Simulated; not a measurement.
A set of cells, compared by their band gap.

Cell A: GaN (wurtzite, P6₃mc), 4 atoms in the cell, k-point mesh 12×12×8 on the run's own vectors.
```cif
data_Ga2N2
_chemical_formula_sum 'Ga2 N2'
_space_group_name_H-M_alt 'P63mc'
_space_group_IT_number 186
_space_group_name_Hall 'P 6c -2c'
_cell_length_a 3.21837
_cell_length_b 3.21837
_cell_length_c 5.24316
_cell_angle_alpha 90.000
_cell_angle_beta 90.000
_cell_angle_gamma 120.000
loop_
_atom_site_label
_atom_site_type_symbol
_atom_site_symmetry_multiplicity
_atom_site_Wyckoff_symbol
_atom_site_fract_x
_atom_site_fract_y
_atom_site_fract_z
_atom_site_occupancy
Ga1 Ga 2 b 0.66667 0.33333 0.49913 1
N1 N 2 b 0.33333 0.66667 0.37587 1
```

Cell B: NiO (distorted rock salt, R-3m), 4 atoms in the cell; spin state with PBE: moments up on 1 and down on 1 atoms, net moment 0.0 μB a cell, k-point mesh 14×14×14 on the run's own vectors.
```
NiO
1.0
   -1.48544     2.57285     0.00000
   -2.97087     0.00000     0.00000
   -1.48544     0.85762     4.81949
Ni O
2 2
Direct
  0.00000   0.00000   0.00000
  0.50000   0.50000   0.50000
  0.25000   0.25000   0.25000
  0.75000   0.75000   0.75000
```
Directions of the spins with PBE, in the order of the atoms (0 for none): + - 0 0.

Computed with an electronic-structure code (plane waves, PAW), the program's default PAW set, cutoff 420 eV, 500 eV for r2SCAN. The structures are at rest with PBE; other levels are single points on them. HSE06 runs on coarser k-point meshes, which give the PBE gaps of the finer ones within 0.03 eV. Neutral cells; Fermi-Dirac smearing of at most 0.05 eV in the solids, energies taken to zero width. The lattices are those relaxed with PBE, so at other levels the solids can be strained, which adds to the spread. No Hubbard U is applied. Spin states are those reached from the starting moments, not proven ground states. The runs are scalar-relativistic, without spin-orbit coupling. A dispersion term ran beside these levels; it doesn't touch the electrons. Gaps are highest filled to lowest empty Kohn-Sham level on the run's k-point mesh, states of defects and surfaces included; edges off the mesh make the true gap smaller, and under 0.08 eV counts as none; a gap is called direct where the least direct separation is within 0.02 eV of it.

Task: What does HSE06 give for the band gap of each cell (eV)?

Result: 
| cell | HSE06 |
|---|---|
| A | 2.94 |
| B | 4.43 |

With HSE06 the value of B exceeds that of A by 1.49 eV.

Task: How do the other levels compare?

Result: 
| cell | PBE | r2SCAN |
|---|---|---|
| A | 1.71 (direct) | 2.12 (direct) |
| B | 0.94 | 2.36 |

With PBE the value of A exceeds that of B by 0.77 eV. With r2SCAN the value of B exceeds that of A by 0.24 eV.

The program is a quantum-chemistry and plane-wave code.
